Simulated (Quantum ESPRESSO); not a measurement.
**Relaxation of cell and atoms of TiO (P-62m, 6 atoms in the cell) at several settings**

```
CELL_PARAMETERS angstrom
      4.98909     0.00000     0.00000
     -2.49455     4.32068     0.00000
      0.00000     0.00000     2.87331
ATOMIC_POSITIONS crystal
  Ti 0.66667 0.33333 0.50000
  Ti 0.33333 0.66667 0.50000
  Ti 0.00000 0.00000 0.00000
  O  0.60556 0.60556 0.00000
  O  0.00000 0.39444 0.00000
  O  0.39444 0.00000 0.00000
```

Base: LDA (PZ), GBRV 1.5 ultrasoft (LDA) pseudopotentials (Quantum ESPRESSO). Its settings: ecutwfc = 50 Ry; ecutrho = 400 Ry; occupations = smearing; smearing = gaussian; degauss = 0.0099958 Ry; potentials = {Ti: ti_lda_v1.4.uspp.F.UPF, O: o_lda_v1.2.uspp.F.UPF}; K_POINTS = automatic 5 5 8 0 0 0; conv_thr = 1e-09 Ry; mixing_beta = 0.3. Starting volume 10.32 Å³ per atom.

Each line gives the change from the base single point and the result:

- calculation: scf → vc-relax; tprnfor: true → default; tstress: true → default; ecutwfc: 50 Ry → 30 Ry; ecutrho: 400 Ry → 240 Ry: pressure -3.22 GPa; final cell a = b = 4.883 Å, c = 2.796 Å, α = β = 90.00°, γ = 120.00°; final volume per atom 9.62 Å³; relaxation steps 7; free energy against the base single point 52.5 meV/atom. This positive difference comes from the lower cutoff, not from the relaxation, as total energies at 30 and 50 Ry aren't comparable. The leftover pressure is also an artefact of the small basis, which is set up afresh for the final cell, so this cell and volume aren't converged.
- calculation: scf → vc-relax; tprnfor: true → default; tstress: true → default: pressure 0.00 GPa; largest force (vector length) 0.007 eV/Å; final cell a = b = 4.9182 Å, c = 2.8095 Å, α = β = 90.00°, γ = 120.00°; final volume per atom 9.81 Å³; relaxation steps 4; free energy against the base single point -19.5 meV/atom.
- calculation: scf → vc-relax; tprnfor: true → default; tstress: true → default; press: default → 20 kbar: pressure 2.00 GPa; final cell a = 4.9047 Å, b = 4.9047 Å, c = 2.8034 Å, α = 90.00°, β = 90.00°, γ = 120.00°; final volume per atom 9.73 Å³; relaxation steps 6; free energy against the base single point -18.9 meV/atom.

The starting cell comes from a database of computed structures (which also holds hypothetical and non-ambient phases and stackings), without a prior relaxation at this level. Spin polarisation is off, so a magnetic state, if there is one, cannot be reached.
